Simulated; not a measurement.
By hand: energy of one form of Si over another

Consider the energy of one form of Si over another. The value is E(A) − E(B), in meV per atom.

A: Si (P6₃/mmc), 4 atoms in the cell; this is a structure built by hand that this text hasn't matched to a measured one.
```
Si
1.0
    3.85112     0.00000     0.00000
   -1.92556     3.33517     0.00000
    0.00000     0.00000     6.36510
Si
4
Direct
  0.33333   0.66667   0.06294
  0.66667   0.33333   0.56294
  0.66667   0.33333   0.93706
  0.33333   0.66667   0.43706
```

B: Si (diamond, Fd-3m), 2 atoms in the cell. Conventional cell: a = 5.470 Å, b = 5.470 Å, c = 5.470 Å, α = 90.00°, β = 90.00°, γ = 90.00°.

Method: PAW, neutral cells at 0 K with nuclei at rest, on structures from PBE. The program runs with its PAW set soft_1. Other levels take these structures. The lattices are those relaxed with PBE, so at other levels the solids can be strained, which adds to the spread. A dispersion term (D3(BJ), or D4 for r2SCAN) was computed beside these levels and is taken off wherever the name lacks it.

Total energies of the cells in eV, at zero smearing width. They compare only within one column; the weights balance every element.

```json
[
 {"cell": "A: Si (P6₃/mmc)", "atoms": "4", "weight": "+1", "PBE": "-2543.20296", "PBEsol": "-2485.92969"},
 {"cell": "B: Si (diamond)", "atoms": "2", "weight": "−2", "PBE": "-1271.62301", "PBEsol": "-1242.98323"}
]
```

PBE: (-2543.20296) − 2 × (-1271.62301) = 0.043 eV; dividing by 4 atoms gives 11 meV/atom.

PBEsol: (-2485.92969) − 2 × (-1242.98323) = 0.037 eV; dividing by 4 atoms gives 9 meV/atom.

What follows from the PBE value: Against the thermal energy at 300 K, k_BT = 25.9 meV, the difference of 10.8 meV per atom is 0.42 k_BT. To turn the order at 1000 K, where k_BT = 86.2 meV, the higher one would need 0.13 k_B per atom more entropy.
